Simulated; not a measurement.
**SnO2, response to strain**

The reference is SnO2 in the rutile structure (space group P4_2/mnm, No. 136; a = 4.722 Å, c = 3.190 Å).

Strains are applied to the cell and any free atomic positions relax.

Calculations: DFT with LDA, PAW potentials and a 420 eV plane-wave cutoff, no spin-orbit coupling.

Candidates:
(a) isotropic strain −3.00 %
(b) isotropic strain −1.20 %
(c) isotropic strain −2.40 %
(d) isotropic strain −1.80 %

Notes on the quantities. energy relative to the base: free energy F.

Problem. Order them by energy relative to the base, lowest first.

Solution. (b) isotropic strain −1.20 % (+11 meV/atom), (d) isotropic strain −1.80 % (+25 meV/atom), (c) isotropic strain −2.40 % (+45 meV/atom), (a) isotropic strain −3.00 % (+72 meV/atom)

No phonon test of stability was made.
